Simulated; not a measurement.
Migration barriers of interstitials in halides: PBE bands (plane waves to 420 eV, PAW, climbing-image NEB) beside the CHGNet universal potential on its own band (it has no charge state). Forward barriers of single hops from the lowest site run, static nuclei, no finite-size correction. The rows are a random draw from the bands that converged and passed our checks of state and shape. Saddle orders were checked for a part of the study's bands only and are not shown. Charge states are imposed. Spin-orbit coupling is left out.

```tsv
Defect	Route	Hop (Å), direction in the unit cell	End over start, densest mesh run (eV)	Cell and PBE mesh	CHGNet k-points	PBE (eV)	CHGNet (eV)
interstitial Li in KF (Fm-3m), charge +1	Li moves farthest	2.71 along (0.00, 0.00, 0.50)	0.00	64 sites, Γ	none	0.87	0.92
interstitial K in KBr (Fm-3m), charge +1	K moves farthest	3.35 along (0.00, 0.00, 0.50)	0.00	64 sites, Γ	none	0.44	0.37
interstitial Li in rock-salt NaCl, charge +1	Li moves farthest	2.84 along (0.00, 0.50, 0.00)	0.00	64 sites, Γ	none	0.80	[?]
interstitial Li in rock-salt LiF, charge +1	Li moves farthest	2.02 along (0.00, 0.00, -0.50)	0.00	64 sites, Γ	none	0.52	not given
interstitial Li in orthorhombic CsSnBr3, charge +1	Li moves farthest	2.79 along (0.09, 0.12, -0.28)	0.06	80 sites, one k-point at (0.250, 0.250, 0.250)	none	0.18	0.15
interstitial Li in rock-salt LiF, charge +1	Li moves farthest	1.33 along (-0.19, -0.19, -0.19)	0.00	64 sites, Γ	none	0.23	not given
interstitial F in rock-salt LiF, charge -1	F moves farthest	1.63 along (0.17, -0.17, 0.32)	0.00	64 sites, Γ	none	0.33	0.30
```

Question: Fill in the entry marked [?].

Answer: 
- interstitial Li in rock-salt NaCl, charge +1, CHGNet (eV): 0.57
